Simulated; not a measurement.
The starting structures come from a database of crystals and need not be the phases stable at ambient conditions.

 Where the default PAW files enter, the runs use the earlier of the program's two default sets.

Evanescent states of CdI2 (P-3m1, not sure to be the ambient phase, 15 atoms a cell, 35.5 Å³ an atom) along the normal of (001)

The numbers are results of PBEsol (plane waves, PAW), not measurements.

No gap correction and no spin-orbit coupling; mid-gap values are interpolated between computed energies.

Energies count from the valence-band top; κ is the least over a 12×12 mesh across the current.

```
E (eV)  κ (1/Å)  where
------  -------  -----
0.06      0.097      Γ
0.18      0.118      Γ
0.30      0.134      Γ
0.42      0.146      Γ
0.54        [?]      Γ
0.66        [?]      Γ
0.78        [?]      Γ
0.90        [?]      Γ
1.02        [?]      Γ
1.14        [?]      Γ
1.26        [?]      Γ
1.38        [?]      Γ
1.50        [?]      Γ
1.62        [?]      Γ
1.74      0.148      Γ
1.86      0.136      Γ
1.98      0.121      Γ
2.10      0.099      Γ
```

Fill in the missing entries.


- 0.54, κ (1/Å): 0.155
- 0.66, κ (1/Å): 0.162
- 0.78, κ (1/Å): 0.168
- 0.90, κ (1/Å): 0.171
- 1.02, κ (1/Å): 0.173
- 1.14, κ (1/Å): 0.173
- 1.26, κ (1/Å): 0.172
- 1.38, κ (1/Å): 0.169
- 1.50, κ (1/Å): 0.164
- 1.62, κ (1/Å): 0.157
